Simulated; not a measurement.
# bcc W (1 1 0) on silicon (0 0 1), 1 Cs added to 3 surface sites at each interface (film strained to the substrate, faces as cut)

A periodic stack without vacuum, bcc W (1 1 0) on silicon (0 0 1), 1 Cs added to 3 surface sites at each interface (film strained to the substrate, faces as cut): substrate slab Si36, film W24Cs2, surface cells [[0, -1], [3, 1]] and [[2, 0], [5, 3]], film strained by -0.8 and +5.2 %, faces Si/Si and W/W as cut (like faces can put a slab off its formula).

The start was prepared with a machine-learned potential, and the result is one local minimum, with the in-plane cell held and forces under 0.04 eV/Å; the film can end far from its bulk form.

Level of theory: PBE (plane waves to 420 eV, PAW). Scalar-relativistic, without spin–orbit coupling; the runs are not spin-polarised. Its k-point mesh 5×3×1, Fermi–Dirac width 0.05 eV.

* **interface area**: 44.9 Å²
* **period**: 34.17 Å
* **gaps between the outermost planes at the two interfaces**: 2.50 and 2.46 Å
* **Cs–Si contacts across the interfaces within 1.22 times the sum of covalent radii**: 10, mean 4.05 Å
* **hole barrier (PBE)**: 0.14 eV
* **electron barrier (PBE)**: 0.47 eV

```xyz
62
Lattice="5.4699 0.0000 -0.0390 2.7351 8.2050 0.0009 1.3585 1.2232 34.1604" Properties=species:S:1:pos:R:3 pbc="T T T"
Si     8.2166     8.3129     2.8971
Si     2.5535     2.8151     2.9172
Si     5.3269     5.4492     2.9558
Si     1.9849     0.7823     1.8427
Si     3.5581     4.5608     1.5666
Si     7.4586     6.1855     2.2373
Si     5.4113     8.2576     5.7127
Si     5.3394     2.7120     5.7227
Si     2.6371     5.4676     5.6667
Si     3.9873     1.3966     4.2467
Si     6.6658     4.0527     4.3431
Si     4.0823     6.8800     4.3636
Si     8.1341     8.1997     8.4228
Si     2.6578     2.7359     8.4503
Si     5.4008     5.4732     8.4086
Si     1.2822     1.3694     7.0975
Si     3.9945     4.1054     7.0670
Si     6.7751     6.8485     7.0369
Si     5.3951     8.1880    11.1855
Si     5.4414     2.7256    11.1528
Si     2.6831     5.4613    11.1625
Si     4.0343     1.3581     9.8121
Si     6.7778     4.0955     9.7696
Si     4.0362     6.8363     9.7996
Si     8.0876     8.1567    13.8586
Si     2.7689     2.7792    13.8776
Si     5.4460     5.4332    13.9724
Si     1.3280     1.3637    12.5936
Si     4.0959     4.1179    12.4972
Si     6.7585     6.7780    12.5097
Si     4.7147     8.8536    15.9852
Si     5.8790     2.2745    16.6524
Si     1.9903     6.0457    16.4289
Si     4.1108     1.3853    15.2654
Si     6.8823     4.0206    15.3027
Si     3.9544     6.7268    15.3224
W      3.8956     4.6194    22.9808
W      6.6314     4.6151    22.9533
W      5.7201     7.3596    22.9702
W      8.4546     7.3592    22.9503
W      4.8110     1.8944    22.9621
W      2.0767     1.8917    22.9850
W      5.7356     3.2513    25.0922
W      3.0001     3.2511    25.1112
W      7.5597     5.9890    25.0837
W      4.8260     5.9886    25.1036
W      3.9099     8.7197    25.1173
W      6.6455     8.7192    25.0972
W      2.1006     1.8779    27.3465
W      4.8358     1.8775    27.3272
W      3.9274     4.6156    27.3387
W      6.6592     4.6142    27.3187
W      5.7499     7.3526    27.3340
W      8.4863     7.3518    27.3139
W      6.6754     8.7107    29.4616
W      3.9407     8.7112    29.4805
W      5.7656     3.2501    29.4555
W      3.0305     3.2481    29.4707
W      7.5842     5.9763    29.4397
W      4.8502     5.9720    29.4737
Cs     3.1778     3.1526    19.1716
Cs     7.6105     4.8549    33.2429
```
